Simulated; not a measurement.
## Band gap of GeS (Cmcm, No. 63, 4 atoms in the cell; start mp-12910; another space group than a measured phase of this formula) at several levels of theory

No measured value is used here.

```
level (code)              value (eV)
-------------------  ---------------
LDA         0.16 (indirect)
PBEsol+SOC  0.15 (indirect)
HSE06+SOC        (withheld)
PBE0        1.21 (indirect)
```

Question: Complete the blanks.

Answer: 
- HSE06+SOC, value (eV): 0.62 (indirect)

Computed values are for a static lattice. Levels without +SOC have no spin–orbit coupling; where heavier elements are present it shifts gaps, mostly down, and can invert bands.  Values are at the PBE-D3(BJ) cell. Cutoffs and k meshes differ between the levels. The program's density-functional and Hartree–Fock values are scalar-relativistic unless marked +SOC, with PAW data made under PBE.

A start named mp-… is a Materials Project structure, which need not be a measured phase.
